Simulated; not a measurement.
**Cs2AgBiBr6: transverse stress against strain**

Cs2AgBiBr6 (Fm-3m, 33.242 Å³/atom and stress up to 0.01 GPa in the relaxed cell, cube axes along x, y and z) under a strain ε along a cube axis (axis z), the other axes held. LDA in a plane-wave DFT program (PAW, default set), 420 eV, 5×5×5 Γ-centred mesh, Fermi-Dirac smearing 0.05 eV; ions are relaxed, or left where forces stay under 0.02 eV/Å, within the symmetry of each cell. Against the start cell, which lies near the measured one, the relaxed cell differs by -6.2 % in volume; the values below rest on it. Stress is positive for a compressed cell.

Here s stands for strain and y for stress xx.

| strain (%) | stress xx (GPa) |
|---|---|
| -1.50 | 0.31 |
| -0.75 | 0.15 |
| 0.00 | -0.01 |
| 0.75 | -0.16 |
| 1.50 | -0.29 |
| 3.00 | ? |

The 5 complete rows are fitted with a straight line, y against s. Means: s 0, y 0.000. About the means, the sum of products is -1.1325 and the sum of squares of s is 5.6250; the slope is their ratio. Least squares gives y = 0.000 - 0.2013·s. Residuals (row less fit): 0.008, -0.001, -0.010, -0.009, 0.012; standard error 0.011 (degrees of freedom: 3). The slope gives the elastic constant C12 = 20.1 ± 0.5 GPa (± standard error of the fit, which holds the terms cut off).

Estimate the missing y (s = 3.00); what did the run itself give?

y = 0.000 - 0.2013 × 3.00 = -0.604 GPa. The calculation gives -0.55 GPa, 0.054 GPa above the prediction (6.3 % of the range of y in the table). The row lies outside the fitted rows, so this is an extrapolation. From the scatter of the fitted rows alone, a prediction at this place has a standard error of 0.019 GPa, so the miss is 2.8 times that.

A polynomial of degree 2 through the 8 other runs of the series gives -0.55 there, so most of the miss is curvature that the fit leaves out. The primitive cell can neither tilt nor turn polar against its symmetry, as such crystals can under strain. The start is a measured cell from the literature; how it stands against other phases or cation orders wasn't checked. Spin-orbit coupling is left out, which can shift these values for the heavy elements here. Rows are the converged runs of the series near zero and its far end; series whose fitted rows scatter by over a few per cent of the range, as at a crossing or softening among them, aren't shown in this form, nor equations of state whose B0' disagrees with the runs' pressures. Most that stay on the fit to the last digits aren't either.
